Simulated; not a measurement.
Abridged unnamed-code output:

```
Pseudopotential: Ca, paw, valence charge 10
Pseudopotential: Sb, paw, valence charge 15
Pseudopotential: N, paw, valence charge 5
Crystal: 5 atoms, lattice volume = 107.598 Å³
Basis set: ecut = 420 eV, 2113 PW (Γ), exchange–correlation on 64×64×72 points (8 copies of the dense FFT grid, shifted against one another)
Bands: 30, of which v1, the nominal top of the filled ones, is band 25 counted from 1 (24 counted from 0)
Symmetry: 16 space group operations
k-points: 30 of 144
Functional: x = pbe(κ = 0.804, μ = 0.2195149727645171), c = pbe(β = 0.06672455060314922), warm-up for x = pbe(κ = 0.804, μ = 0.2195149727645171) + 0.25 (exact …
SCF iter   1: F=—  HF=-12324.432310 eV  |F-HF|=—  |Δ(HF+E_count)|=         —  Δρ=1.07e-3  dr2=1.86e-3  ethr=1.77e-3  ⟨swp⟩=16.5  Hψ=4739  notcnv=5
SCF iter   2: F=—  HF=-12324.434283 eV  |F-HF|=—  |Δ(HF+E_count)|=   1.97e-3  Δρ=6.05e-4  dr2=3.63e-4  ethr=3.72e-6  ⟨swp⟩=8.4  Hψ=3643  notcnv=0  defer=48
SCF 1 stopped early in 5 iterations: F = -12324.434291 eV  dr2 = 1.23e-6
Crystal: 5 atoms, lattice volume = 107.598 Å³
Functional: x = pbe(κ = 0.804, μ = 0.2195149727645171) + 0.25 (exact − pbe) at short range (hse, ω = 0.20786987370883472 Å⁻¹), c = pbe(β = 0.06672455060314922); HSE06 as pw.x's `hse` composes it (authors' and Libxc's form: `xc: wpbeh`)
SCF iter   1: F=—  HF=-12331.150646 eV  |F-HF|=—  |Δ(HF+E_count)|=         —  Δρ=6.00e-3  dr2=7.61e-2  ethr=2.47e-8  ⟨swp⟩=12.4  Hψ=6219  notcnv=0
SCF iter   2: F=—  HF=-12331.132376 eV  |F-HF|=—  |Δ(HF+E_count)|=   1.83e-2  Δρ=5.63e-3  dr2=3.57e-2  ethr=2.47e-8  ⟨swp⟩=8.6  Hψ=4902  notcnv=0
SCF 2 stopped early in 7 iterations: F = -12331.147273 eV  dr2 = 2.42e-5
Crystal: 5 atoms, lattice volume = 107.598 Å³
SCF iter   1: F=—  HF=-12331.147220 eV  |F-HF|=—  |Δ(HF+E_count)|=         —  Δρ=5.89e-5  dr2=4.84e-6  ethr=9.80e-7  ⟨swp⟩=5.6  Hψ=2178  notcnv=0
SCF iter   2: F=—  HF=-12331.147219 eV  |F-HF|=—  |Δ(HF+E_count)|=   1.18e-6  Δρ=2.11e-5  dr2=2.28e-7  ethr=3.13e-10  ⟨swp⟩=3.9  Hψ=4377  notcnv=0
SCF 3 converged in 5 iterations: F = -12331.147220 eV  dr2 = 4.17e-9
Free energy (F): -12331.147220 eV
Internal energy: -12331.147220 eV  (E = F + TS)
E sigma→0 (E₀):  -12331.147220 eV
Fermi energy:    9.555818 eV
```

Problem. What was computed, and what are the main results?

Solution. Ca3SbN, 5 atoms in the cell, with HSE06 (unnamed code, PAW, no SOC). The last SCF converged to F = -12331.147220 eV, or -2466.2294 eV per atom. The total energy compares only with runs of the same code, potentials and settings.

Single points use the geometry relaxed with PBEsol. Spin-orbit coupling, missing from the scalar runs, can matter with Sb. The cells carry an imposed strain or load. No phonon test of stability was made. The cell was made from Ca₃SbN in the anti-perovskite structure (space group Pm-3m, No. 221; a cell from a computed database, its experimental status unchecked) by this change: biaxial strain −1.81 %, plane normal [001], relaxed out of plane.
